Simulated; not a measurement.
A structure of Ag 3C slid on a slip plane off equilibrium:

```xyz
9
Lattice="2.9334 0.0000 0.0000 -1.4667 2.5404 0.0000 0.0000 1.0162 21.5559" Properties=species:S:1:pos:R:3 pbc="T T T"
Ag     0.0000     0.0000     0.0000
Ag     0.0000     1.6936     2.3951
Ag     0.0000     3.3872     4.7902
Ag     0.0000     0.0000     7.1853
Ag     0.0000     1.6936     9.5804
Ag     0.0000     3.3872    11.9755
Ag     0.0000     0.0000    14.3706
Ag     0.0000     1.6936    16.7657
Ag     0.0000     3.3872    19.1608
```

The numbers are results of PBE (plane waves to 420 eV, PAW), not measurements. No spin–orbit coupling. Its k-point mesh 21×21×3, Fermi–Dirac width 0.05 eV.

**Question.** What forces act on the atoms (eV/Å, in the order given)?

**Answer.** 
```csv
atom,Fx,Fy,Fz
Ag1,0.000,0.033,0.195
Ag2,0.000,0.007,0.013
Ag3,0.000,0.000,0.002
Ag4,0.000,0.000,0.001
Ag5,0.000,0.000,0.000
Ag6,0.000,0.000,-0.001
Ag7,0.000,0.000,-0.002
Ag8,0.000,-0.007,-0.013
Ag9,0.000,-0.033,-0.195
```
